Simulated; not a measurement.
A phonon calculation on a 3×3×3 mesh of wave vectors with the program of Au in a hypothetical Cmcm structure (2 atoms in the cell; a distorted hexagonal close packing, not gold's stable fcc phase).

Method of the run: LDA (PW92), default PAW files made with PBE (plane waves).

```xyz
2
Lattice="1.4071 -2.5483 0.0000 1.4071 2.5483 0.0000 0.0000 0.0000 4.8785" Properties=species:S:1:pos:R:3 pbc="T T T"
Au     1.4071    -0.8426     1.2196
Au     1.4071     0.8426     3.6589
```

Reference input (self-consistent single point, DFT, LDA (PW92), plane waves, default PAW files made with PBE): basis.ecutwfc = 30.9 Ry; kpoints.mp_grid.grid = 13 13 7; hamiltonian.xc = lda; hamiltonian.pseudopotentials = {kind: paw} (the program's default PAW files); scf.occupations.method = gaussian; scf.occupations.width = 0.0073 Ry. This run's input differs from it in these lines:

Input:
```diff
@@ -11,3 +11,3 @@
 kpoints:
-  mp_grid: { grid: [13, 13, 7] }
+  mp_grid: { grid: [12, 12, 12] }
 hamiltonian:
@@ -17,6 +17,5 @@
   occupations: { method: gaussian, width: 0.0073 Ry }
-output:
-  forces: true
-  eigenvalues: true
-  stress: true
+phonons:
+  method: dfpt
+  qmesh: [3, 3, 3]
```

The program printed (abridged):

```
SCF iter   1: F=—  HF=-25729.833305 eV  |F-HF|=—  |Δ(HF+E_count)|=         —  Δρ=8.62e-3  dr2=1.70e-2  ethr=1.77e-3  ⟨swp⟩=4.5  Hψ=25741  notcnv=0
all-band conjugate gradients solve this SCF's bands
preconditioner: auto → Kerker (q_TF=auto, 2.766 Å⁻¹)
SCF iter   2: F=—  HF=-25729.829913 eV  |F-HF|=—  |Δ(HF+E_count)|=   3.39e-3  Δρ=4.08e-3  dr2=3.09e-3  ethr=4.47e-5  ⟨swp⟩=2.0  Hψ=12442  notcnv=0
   [... lines left out ...]
SCF iter   5: F=—  HF=-25729.828827 eV  |F-HF|=—  |Δ(HF+E_count)|=   2.38e-6  Δρ=1.82e-5  dr2=1.21e-7  ethr=5.19e-9  ⟨swp⟩=2.4  Hψ=11630  notcnv=0
SCF iter   6: F=—  HF=-25729.828827 eV  |F-HF|=—  |Δ(HF+E_count)|=   2.35e-8  Δρ=2.75e-6  dr2=2.44e-9  ethr=3.19e-10  ⟨swp⟩=2.5  Hψ=12083  notcnv=0
SCF iter   7: F=—  HF=-25729.828827 eV  |F-HF|=—  |Δ(HF+E_count)|=  5.68e-10  Δρ=4.59e-7  dr2=4.96e-11  ethr=6.42e-12  ⟨swp⟩=2.5  Hψ=10920  notcnv=0
SCF iter   8: F=-25729.828827 eV  HF=-25729.828827 eV  |F-HF|=7.28e-12  |Δ(HF+E_count)|=    0.00e0  Δρ=6.75e-8  dr2=1.12e-12  ethr=1.00e-12  ⟨swp⟩=5.6  Hψ=29357  notcnv=0
SCF 1 converged in 8 iterations: F = -25729.828827 eV  dr2 = 1.12e-12
WARN: eigensolver did not converge (k=3): 1 band(s) unlocked after 20 sweeps at ethr=1.15e-12 eV (storage-precision floor …
WARN: eigensolver did not converge in 17 slots of this pass, the one above among them; of largest residual over every band (k=182) …
   [... lines left out ...]
Free energy (F): -25729.828827 eV
Fermi energy:    19.475395 eV
   [... lines left out ...]
  largest difference from the sums on the solved wave vectors: F 1.69e-2 eV, S 2.65e-5 and C_V 9.55e-6 eV/K
  zero-point energy: 0.028902 eV/cell   skipped modes (ω ≤ 0): 3   left out of the sums: 4.57e-5 of the cell's modes …
```

The run converged in 8 iterations. 

Summary of the result:
```
Quantity                                                                Result
--------------------------------------------------------  --------------------
Free energy E − TS (on the zero of these files)                 -25729.8288 eV
Fermi level (on the code's own zero)                                  19.48 eV
Zone-centre frequencies (cm⁻¹; negative means imaginary)  0, 0, 0, 26, 30, 125
```

The starting cell comes from a database of computed structures (which also holds hypothetical and non-ambient phases and stackings), without a prior relaxation at this level. The reference input gives it a pressure of about -8.6 GPa, so the cell is stretched and the frequencies aren't those of a relaxed crystal. How far the two soft modes depend on the k-mesh wasn't tested. Its lattice was rescaled by up to half a per cent.

Cost on one core of a shared machine, for all wave vectors of the mesh: roughly 30 min.
